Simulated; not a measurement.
Start of a relaxation of (Ce,Sn)O2 alloy cell Ce3Sn5O16 (polar orthorhombic (Pca2_1) start), prepared with a machine-learned potential:

```yaml
crystal:
  lattice:
    - [5.72156, -0.00007, 0.01773]
    - [-0.00023, 10.23965, -0.21951]
    - [0.01733, -0.10872, 5.43596]
  atoms:
    - { symbol: Sn, position: [0.58919, 0.36956, 0.28266] }
    - { symbol: Ce, position: [0.53040, 0.88115, 0.30772] }
    - { symbol: Sn, position: [0.91811, 0.36829, 0.78032] }
    - { symbol: Ce, position: [0.97232, 0.87723, 0.80286] }
    - { symbol: Sn, position: [0.42418, 0.13480, 0.76042] }
    - { symbol: Ce, position: [0.44846, 0.62070, 0.81969] }
    - { symbol: Sn, position: [0.08577, 0.13450, 0.26081] }
    - { symbol: Sn, position: [0.06227, 0.61511, 0.32611] }
    - { symbol: O, position: [0.84917, 0.48566, 0.11263] }
    - { symbol: O, position: [0.84622, 0.99971, 0.13553] }
    - { symbol: O, position: [0.64740, 0.46889, 0.61367] }
    - { symbol: O, position: [0.66849, 0.99968, 0.63308] }
    - { symbol: O, position: [0.18836, 0.01618, 0.55018] }
    - { symbol: O, position: [0.13026, 0.50605, 0.63640] }
    - { symbol: O, position: [0.32374, 0.01565, 0.04821] }
    - { symbol: O, position: [0.35340, 0.50744, 0.16418] }
    - { symbol: O, position: [0.36586, 0.23877, 0.43798] }
    - { symbol: O, position: [0.28436, 0.74699, 0.54319] }
    - { symbol: O, position: [0.14588, 0.24161, 0.93777] }
    - { symbol: O, position: [0.17543, 0.74024, 0.05387] }
    - { symbol: O, position: [0.64676, 0.26222, 0.94951] }
    - { symbol: O, position: [0.67418, 0.77027, 0.98507] }
    - { symbol: O, position: [0.86424, 0.26123, 0.44455] }
    - { symbol: O, position: [0.80554, 0.73805, 0.48557] }
```

Computed with PBE (plane waves to 420 eV, PAW). Scalar-relativistic, without spin–orbit coupling; the runs are not spin-polarised; cerium has no Hubbard term. Its k-point mesh 4×2×4, Fermi–Dirac width 0.01 eV.

Held fixed: nothing of the cell; free forces relaxed under 0.03 eV/Å.

Question: What does it relax into, and how much energy is released?

Answer: The energy falls by 0.044 eV, and the end has space group P1.

```yaml
crystal:
  lattice:
    - [5.76312, 0.00388, 0.02536]
    - [0.00646, 10.19829, -0.19602]
    - [0.02467, -0.09605, 5.42411]
  atoms:
    - { symbol: Sn, position: [0.58727, 0.37004, 0.28085] }
    - { symbol: Ce, position: [0.53555, 0.88229, 0.30998] }
    - { symbol: Sn, position: [0.91931, 0.36881, 0.77961] }
    - { symbol: Ce, position: [0.96943, 0.87671, 0.80294] }
    - { symbol: Sn, position: [0.42366, 0.13465, 0.76318] }
    - { symbol: Ce, position: [0.44898, 0.61878, 0.81775] }
    - { symbol: Sn, position: [0.08620, 0.13302, 0.26385] }
    - { symbol: Sn, position: [0.06165, 0.61465, 0.32494] }
    - { symbol: O, position: [0.84321, 0.48949, 0.10706] }
    - { symbol: O, position: [0.84935, 0.99779, 0.13643] }
    - { symbol: O, position: [0.65015, 0.46913, 0.60972] }
    - { symbol: O, position: [0.66531, 0.99825, 0.63563] }
    - { symbol: O, position: [0.18512, 0.01658, 0.55544] }
    - { symbol: O, position: [0.12993, 0.50687, 0.63658] }
    - { symbol: O, position: [0.32575, 0.01638, 0.05158] }
    - { symbol: O, position: [0.35274, 0.50722, 0.16368] }
    - { symbol: O, position: [0.36942, 0.23740, 0.43683] }
    - { symbol: O, position: [0.29245, 0.74624, 0.53878] }
    - { symbol: O, position: [0.14375, 0.24247, 0.93928] }
    - { symbol: O, position: [0.16789, 0.73781, 0.04772] }
    - { symbol: O, position: [0.64559, 0.26240, 0.94877] }
    - { symbol: O, position: [0.66718, 0.77024, 0.98925] }
    - { symbol: O, position: [0.86671, 0.26147, 0.44311] }
    - { symbol: O, position: [0.81339, 0.74129, 0.48901] }
```
